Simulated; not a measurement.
N on the 1x1 (110) surface of zinc-blende GaAs (cut with top plane As + Ga), one in a 2x1 cell, started at the site 'hollow As-As-Ga-Ga'

These are r2SCAN, at the PBE geometry and the start's symmetry (plane waves to 500 eV, PAW) values and carry that method's errors.

Slab: 21 atoms, 8.6 Å thick at the start under the adsorbate (thin: gaps and levels are the slab's own); k 3x4x1, smearing 0.01 eV, dipole-corrected; single point; on the structure that PBE left under its start's symmetry; spin-polarised, ending with about 1.0 μB a cell; orders that need a larger cell were not tried, no spin-orbit, no U, no dispersion correction. The program's check for a lower electronic state was not made. At the end it is bonded to As + 3 Ga. In PBE it is, or lies within 0.03 eV of, the lowest of the starts that converged; the order may differ at this level.

| Quantity | Result |
|---|---|
| energy of the end state, in which the adsorbate ended below the top plane of the host, against ½ N2(g) at the same level | 1.98 eV |
| change of the step from the bottom to the top vacuum level, against the clean slab | -0.24 eV |
| height of the binding atom over the mean of the host atoms within 0.3 Å of the top one | -1.867 Å |
| magnetic moment of the cell | 1.00 μB |
| note | the adsorbate left its starting site by 2.8 Å |
| cost | very roughly 16 core-minutes |

A negative adsorption energy means that the adsorbate is more stable on the surface than in its reference.
